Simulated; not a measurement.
## Short convergence ladders for CsAu (Pm-3m, 2 atoms in the cell)

```xyz
2
Lattice="4.3043 0.0000 0.0000 0.0000 4.3043 0.0000 0.0000 0.0000 4.3043" Properties=species:S:1:pos:R:3 pbc="T T T"
Cs     0.0000     0.0000     0.0000
Au     2.1521     2.1521     2.1521
```

Base method: LDA (PW92), default PAW files made with PBE (plane waves).

Base settings: basis.ecutwfc = 420 eV; kpoints.mp_grid.grid = 6 6 6; hamiltonian.xc = lda; hamiltonian.pseudopotentials = {kind: paw} (the program's default PAW files); scf.occupations.method = fermi_dirac; scf.occupations.width = 0.02 eV.

The count of work is k-points × plane waves × bands × iterations; it is no time. Core times come from one kind of shared machine, to one figure; runs under 30 s give none.

**The force threshold of a relaxation**

On CsAu (P4mm, 2 atoms in the cell): one atom moved by 0.15 angstrom.

In this ladder: relax = atoms.

The mesh stays at the base's, so the ladder's end is converged at best in this setting alone.

Only quantities that move along the ladder and can be compared are tabulated.

| relax.f_tol | free energy less the last step's (meV/atom) | largest force left (eV/Å) | relaxation steps |
|---|---|---|---|
| 0.2 eV/Å | 2.79 | 0.0746 | 2 |
| 0.1 eV/Å | 2.79 | 0.0746 | 2 |
| 0.05 eV/Å | 0.01 | 0.0054 | 3 |
| 0.03 eV/Å | 0.01 | 0.0054 | 3 |
| 0.02 eV/Å | 0.01 | 0.0054 | 3 |
| 0.01 eV/Å | 0.01 | 0.0054 | 4 |
| 0.005 eV/Å | 0.00 | 0.0001 | 4 |
| 0.002 eV/Å | 0.00 | 0.0001 | 4 |
| 0.001 eV/Å | 0.00 | 0.0001 | 5 |

Coarsest relax.f_tol that holds the largest force left within 0.02 eV/Å of the last step, with all finer ones: 0.05 eV/Å; the step before is off by 0.075 eV/Å.

Coarsest relax.f_tol that holds the free energy within 0.5 meV/atom of the last step, with all finer ones: 0.05 eV/Å; the step before is off by 2.8 meV/atom.

Two neighbours can agree and both be off: 0.2 eV/Å and 0.1 eV/Å differ by 0.00 meV/atom in the free energy, yet lie about 2.8 meV/atom from the last step. The force on the displaced atom is below both thresholds from the start, so these two runs end practically where they began.

**The size of the supercell around a displaced atom**

On CsAu (Pm-3m, 4 atoms in the cell), and larger cells.

Steps: 2 x 1 x 1 supercell, one Au atom moved by 0.02 angstrom along z; 2 x 2 x 1 supercell, one Au atom moved by 0.02 angstrom along z; then 2 x 2 x 2, 3 x 2 x 2 and 3 x 3 x 2, with the mesh thinned in proportion. The last three are all two cells thick along z, the direction of the displacement, so their agreement tests the width across it and not the length along it.

Only quantities that move along the ladder and can be compared are tabulated.

| atoms | largest change of a force by the displacement (eV/Å) | count of work / last | core time / last (rough) |
|---|---|---|---|
| 4 | 0.0105 | 0.050 | – |
| 8 | 0.0105 | 0.075 | – |
| 16 | 0.0090 | 0.17 | 0.10 |
| 24 | 0.0090 | 0.52 | 0.3 |
| 36 | 0.0091 | 1.0 | 1 |

Smallest size that holds the largest change of a force by the displacement within 0.0005 eV/Å of the last step, with all finer ones: 16, at 0.17 of the last step's count of work and about 0.10 of the last step's time; the step before is off by 0.0013 eV/Å.

On the base run: the starting cell comes from a database of computed structures (which also holds hypothetical and non-ambient phases and stackings), without a prior relaxation at this level. Its lattice was rescaled by up to half a per cent.

Left out of this page: 1 run of the series stopped by limits of time or memory.

Keys are those of the program.
